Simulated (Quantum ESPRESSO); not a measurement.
**A self-consistent single point of VH₂ (I4mm, 3 atoms in the cell) with Quantum ESPRESSO**

Method of the run: PBEsol, PseudoDojo standard norm-conserving (PBESOL) pseudopotentials (plane waves; Quantum ESPRESSO).

Input:

```fortran
&CONTROL
   calculation = 'scf'
   prefix = 'pwscf'
   outdir = './tmp/'
   pseudo_dir = './'
   tprnfor = .true.
   tstress = .true.
/
&SYSTEM
   ibrav = 7
   A = 2.9753257301
   C = 4.2077460000
   nat = 3
   ntyp = 2
   ecutwfc = 85
   occupations = 'smearing'
   smearing = 'gaussian'
   degauss = 0.0073499
/
&ELECTRONS
   conv_thr = 1.0d-9
   mixing_beta = 0.7
/
ATOMIC_SPECIES
V     50.9415  V.upf
H      1.0080  H.upf
ATOMIC_POSITIONS {crystal}
V     0.0237660000   -0.0118830000   -0.0118830000
H     1.5000000000   -0.7500000000    0.7500000000
H     0.5000000000   -0.2500000000    0.2500000000
K_POINTS {automatic}
9 9 9  0 0 0
```

Log, with long lists cut:

```
     G-vector sticks info
     --------------------
     sticks:   dense  smooth     PW     G-vecs:    dense   smooth      PW
     Sum         745     745    223                13371    13371    2229

     bravais-lattice index     =            7
     lattice parameter (alat)  =       5.6226  a.u.
     unit-cell volume          =     125.6855 (a.u.)^3
     number of atoms/cell      =            3
     number of atomic types    =            2
     number of electrons       =        15.00
     number of Kohn-Sham states=           12
     kinetic-energy cutoff     =      85.0000  Ry
     charge density cutoff     =     340.0000  Ry
     scf convergence threshold =      1.0E-09
     mixing beta               =       0.7000
     number of iterations used =            8  plain     mixing
     Exchange-correlation= PBESOL
                           (   1   4  10   8   0   0   0)

     crystal axes: (cart. coord. in units of alat)
               a(1) = (   0.500000  -0.500000   0.707107 )
               a(2) = (   0.500000   0.500000   0.707107 )
               a(3) = (  -0.500000  -0.500000   0.707107 )

     reciprocal axes: (cart. coord. in units 2 pi/alat)
               b(1) = (  1.000000 -1.000000  0.000000 )
               b(2) = (  0.000000  1.000000  0.707107 )
               b(3) = ( -1.000000  0.000000  0.707107 )

     ./V.upf
     Pseudo is Norm-conserving + core correction, Zval = 13.0
     Using radial grid of 1536 points,  6 beta functions with:

     ./H.upf
     Pseudo is Norm-conserving, Zval =  1.0
     Using radial grid of 1180 points,  3 beta functions with:

     atomic species   valence    mass     pseudopotential
     V                13.00    50.94150     V ( 1.00)
     H                 1.00     1.00800     H ( 1.00)

      4 Sym. Ops. (no inversion) found

   Cartesian axes

     site n.     atom                  positions (alat units)
         1        V      tau(   1) = (   0.0118830  -0.0118830   0.0000000  )
         2        H      tau(   2) = (   0.0000000  -1.5000000   1.0606602  )
         3        H      tau(   3) = (   0.0000000  -0.5000000   0.3535534  )

     number of k points=   125  Gaussian smearing, width (Ry)=  0.0073

     Number of k-points >= 100: set verbosity='high' to print them.

     Dense  grid:    13371 G-vectors     FFT dimensions: (  36,  36,  36)

     Initial potential from superposition of free atoms

     starting charge      14.9990, renormalised to      15.0000

     Self-consistent Calculation

     iteration #  1     ecut=    85.00 Ry     beta= 0.70
     Davidson diagonalization with overlap
     ethr =  1.00E-02,  avg # of iterations =  3.8

     Threshold (ethr) on eigenvalues was too large:
     Diagonalizing with lowered threshold

     Davidson diagonalization with overlap
     ethr =  9.22E-04,  avg # of iterations =  1.4

     total energy              =    -149.75316497 Ry
     estimated scf accuracy    <       0.14978470 Ry

     iteration #  2     ecut=    85.00 Ry     beta= 0.70
     Davidson diagonalization with overlap
     ethr =  9.99E-04,  avg # of iterations =  2.6

     total energy              =    -149.78133676 Ry
     estimated scf accuracy    <       0.10968807 Ry

     iteration #  3     ecut=    85.00 Ry     beta= 0.70
     Davidson diagonalization with overlap
     ethr =  7.31E-04,  avg # of iterations =  2.2

     total energy              =    -149.80723345 Ry
     estimated scf accuracy    <       0.00135145 Ry

   [... 3 blocks of this kind left out ...]

     iteration #  7     ecut=    85.00 Ry     beta= 0.70
     Davidson diagonalization with overlap
     ethr =  3.26E-10,  avg # of iterations =  2.2

     total energy              =    -149.80755969 Ry
     estimated scf accuracy    <       0.00000001 Ry

     iteration #  8     ecut=    85.00 Ry     beta= 0.70
     Davidson diagonalization with overlap
     ethr =  7.00E-11,  avg # of iterations =  2.0

     End of self-consistent calculation

     Number of k-points >= 100: set verbosity='high' to print the bands.

     the Fermi energy is    13.6985 ev

!    total energy              =    -149.80755969 Ry
     estimated scf accuracy    <          1.8E-10 Ry
     smearing contrib. (-TS)   =      -0.00057151 Ry
     internal energy E=F+TS    =    -149.80698819 Ry

     The total energy is F=E-TS. E is the sum of the following terms:
     one-electron contribution =     -54.58623586 Ry
     hartree contribution      =      33.07245204 Ry
     xc contribution           =     -24.18310729 Ry
     ewald contribution        =    -104.11009708 Ry

     convergence has been achieved in   8 iterations

     Forces acting on atoms (cartesian axes, Ry/au):

     atom    1 type  1   force =    -0.01312359    0.01312359    0.00000000
     atom    2 type  2   force =     0.00656180   -0.00656180    0.00000000
     atom    3 type  2   force =     0.00656180   -0.00656180    0.00000000

     Total force =     0.022731     Total SCF correction =     0.000008

          total   stress  (Ry/bohr**3)                   (kbar)     P=      -53.94
  -0.00036957   0.00000868   0.00000000          -54.37        1.28        0.00
   0.00000868  -0.00036957  -0.00000000            1.28      -54.37       -0.00
   0.00000000  -0.00000000  -0.00036090            0.00       -0.00      -53.09

   JOB DONE.
```

The run converged in 8 iterations.

The starting cell comes from a database of computed structures (which also holds hypothetical and non-ambient phases and stackings), without a prior relaxation at this level. Its lattice was rescaled by up to half a per cent. The V atom was moved a little off its site on purpose, which lowers the symmetry from that of the cubic fluorite structure (Fm-3m) to I4mm. Spin polarisation is off. With a pressure of about -5 GPa the cell is away from its equilibrium volume at this level.
